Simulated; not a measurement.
# Ag, response to strain

Consider Ag in the fcc (Cu type) structure (space group Fm-3m, No. 225; a = 4.148 Å; relaxed with 0.1 eV smearing). Axes: x, y, z lie along the cube axes.

Strains are applied to the cell and any free atomic positions relax; under biaxial strain the out-of-plane vector relaxes too.

The values are results of DFT with PBE, PAW potentials and a 420 eV plane-wave cutoff, spin-orbit coupling left out, not measurements.

Candidates:
(a) biaxial strain −1.50 %, plane normal [001], relaxed out of plane
(b) biaxial strain +0.50 %, plane normal [001], relaxed out of plane
(c) biaxial strain +3.00 %, plane normal [001], relaxed out of plane
(d) biaxial strain −0.50 %, plane normal [001], relaxed out of plane
(e) biaxial strain −2.00 %, plane normal [001], relaxed out of plane

### Question
Order them by out-of-plane strain, highest first.

### Answer
(e) biaxial strain −2.00 %, plane normal [001], relaxed out of plane (+2.92 %), (a) biaxial strain −1.50 %, plane normal [001], relaxed out of plane (+2.21 %), (d) biaxial strain −0.50 %, plane normal [001], relaxed out of plane (+0.74 %), (b) biaxial strain +0.50 %, plane normal [001], relaxed out of plane (-0.75 %), (c) biaxial strain +3.00 %, plane normal [001], relaxed out of plane (-4.54 %)

No phonon test of stability was made.
